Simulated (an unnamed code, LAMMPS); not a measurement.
Si well of 20 atomic layers along [001] in random Si0.8Ge0.2, interfaces one step of a layer

Cell 16.58 × 16.58 × 60.23 Å, Si715Ge77, 792 atoms. Prepared with Tersoff's 1989 multicomponent potential (SiCGe.tersoff) run with LAMMPS: minimisation of the atoms' positions in this fixed cell, which leaves the potential under 2.8 GPa of tension. 

That structure was relaxed on with PBE, support functions at accuracy medium on the grid of 370 eV run with the unnamed code. Basis: localised support functions (accuracy medium) on a full density matrix. k-points: zone centre alone; occupations: Fermi-Dirac, 0.010 eV; spin polarisation not allowed. No spin-orbit coupling.

**Question.** What do a few DFT steps change in the classical structure, with the cell held fixed?

**Answer.** The energy falls by 0.1 meV an atom over 2 steps; atoms move by 0.007 Å root mean square, 0.02 Å at most. Forces of the order of 0.01 eV/Å remain, and the cell's own lengths aren't compared.
```
quantity                   classical minimum  after DFT steps
-------------------------  -----------------  ---------------
4-fold atoms (%)                       100.0            100.0
spread of bond angles (°)                0.7              0.8
```
